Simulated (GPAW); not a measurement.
**σyy against uniaxial strain in zinc-blende BN (space group 216): C12 (GPAW, PBEsol)**

```xyz
2
Lattice="0.0000 1.8031 1.8031 1.7760 0.0000 1.8031 1.7760 1.8031 0.0000" Properties=species:S:1:pos:R:3 pbc="T T T"
B      0.0000     0.0000     0.0000
N      2.6641     2.7046     2.7046
```

Method: PBEsol, GPAW PAW datasets PBEsol (made by gpaw-setup) (plane waves; GPAW). Settings: mode = pw; ecut = 1040 eV; xc = PBEsol; kpts = 18 18 18; mesh shift (steps) = 0 0 0; occupations.name = fermi-dirac; occupations.width = 0.01 eV; nbands = -8; convergence.density = 1e-06 e/electron; convergence.energy = 1e-06 eV/electron; convergence.bands = -6; symmetry.symmorphic = false; symmetry.tolerance = 0.0005; maxiter = 120. The cell above is the first row's. The rows stretch one cube axis (x) by the strain ε and hold the other two. Stress is positive in tension. In all rows fractional positions and the k mesh are held.

```csv
ε (%),σyy (GPa)
-1.5,?
-1.0,-1.76
-0.5,-0.78
0.0,0.16
0.5,1.05
1.0,1.90
1.5,2.70
2.0,3.47
```

### Question
Fit σyy against ε with a parabola, and predict the withheld value at ε = -1.5.

### Answer
Least squares gives σyy = 0.157 + 1.8293·ε - 0.0871·ε². Residuals (row less fit): -0.001, -0.001, 0.003, 0.000, 0.001, -0.005, 0.003; standard error 0.003 (degrees of freedom: 4). The slope at ε = 0, 1.8293 GPa per cent, gives C12 ≈ 100 × 1.8293 = 183 GPa, for the static lattice. At the withheld row, σyy = 0.157 + 1.8293 × (-1.5) - 0.0871 × (-1.5)² = -2.783 GPa. The calculation gives -2.79 GPa, 0.007 GPa below the prediction (0.1 % of the range of σyy in the table). The row lies outside the fitted rows, so this is an extrapolation. From the scatter of the fitted rows alone, a prediction at this place has a standard error of 0.006 GPa, so the miss is 1.2 times that.

Carrying the step between the two nearest rows on in a straight line would have given -2.74, off by 0.05; series whose last step already gives the withheld value aren't shown. The reference cell has the volume at which an earlier scan in this program and functional put its minimum by a fit. The runs keep the symmetry of the cell, so they don't test it for distortions. The unstrained cell stands at a pressure of -0.16 GPa, and the constants belong to that pressure. By symmetry this strain leaves no force on the atoms; the largest in the rows is 0.000 eV/Å. Cutoffs and mesh are single choices, not tested for convergence of this quantity. Series with a scatter that would blur these digits, or in which a gap closes, are not shown. Strain series were run only where this level's volume lies within 10 % of a first guess from the measured size.
